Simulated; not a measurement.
```xyz
13
Lattice="17.0000 0.0000 0.0000 0.0000 17.0000 0.0000 0.0000 0.0000 2.6605" Properties=species:S:1:pos:R:3 pbc="T T T"
Ni     5.7360     5.7360     0.0000
Ni     5.6182     8.5000     0.0000
Ni     5.7360    11.2640     0.0000
Al     7.0525     7.0525     1.3302
Al     7.0525     9.9475     1.3302
Ni     8.5000     5.6182     0.0000
Ni     8.5000     8.5000     0.0000
Ni     8.5000    11.3818     0.0000
Al     9.9475     7.0525     1.3302
Al     9.9475     9.9475     1.3302
Ni    11.2640     5.7360     0.0000
Ni    11.3818     8.5000     0.0000
Ni    11.2640    11.2640     0.0000
```

Computed with PBE (plane waves to 420 eV, PAW). Mesh 1×1×22. No spin polarisation, so a magnetic state wasn't tested. Periodic along z alone, with about 11 Å of vacuum beside it. A model structure. It keeps the symmetry and period of its start, so it need not be a minimum against all distortions. Buckling under compression is shut out by symmetry and the short period.

Question: Say what this body is, and give its properties.

Answer: Bare NiAl wire along [100], square section, 13 atoms a period. An idealised model, cut from the bulk lattice.
```
Property                                                       Result
-----------------------------------------------  --------------------
largest distance between nuclei across the axis                7.82 Å
PBE gap                                          none (under 0.01 eV)
work function (PBE)                                           4.31 eV
axial stiffness dF/dε                                           98 nN
```
